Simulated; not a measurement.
Functionals compared on the (100) surface of theta Al2O3 (a metastable polymorph) in its 1x1 cell (cut with top plane Al + 2 O, bottom plane Al + 2 O), outermost plane spacing 0.16 Å in the ideal cut, in the program (plane waves, PAW). The structure was relaxed with PBE; the other rows are single points on it, each with its references at the same level. Cutoff 420 eV (500 eV for r2SCAN). HSE06 used the coarser mesh 5x3x1.

Set-up: 30 atoms, Al12O18, 15.6 Å thick at the start; mesh 9x5x1; 0.025 eV smearing; dipole correction on; all atoms relaxed; symmetry of the start imposed; no spin, no spin-orbit, no U. These notes are the PBE run's.

```csv
functional,surface energy (J/m²),ionisation potential (eV),rough cost of the single point
PBE,0.61,6.75,–
LDA,0.96,7.09,roughly 100 core-seconds
PBEsol,0.78,6.80,very roughly 100 core-seconds
RPBE,?,?,around 110 core-seconds (rough)
r2SCAN,0.85,7.10,about 3 core-minutes (a rough figure)
HSE06,0.74,7.90,around 12 core-minutes (rough)
```

### Question
Some entries are withheld; supply them.

### Answer

- RPBE, surface energy (J/m²): 0.43
- RPBE, ionisation potential (eV): 6.60

The program is a first-principles code.
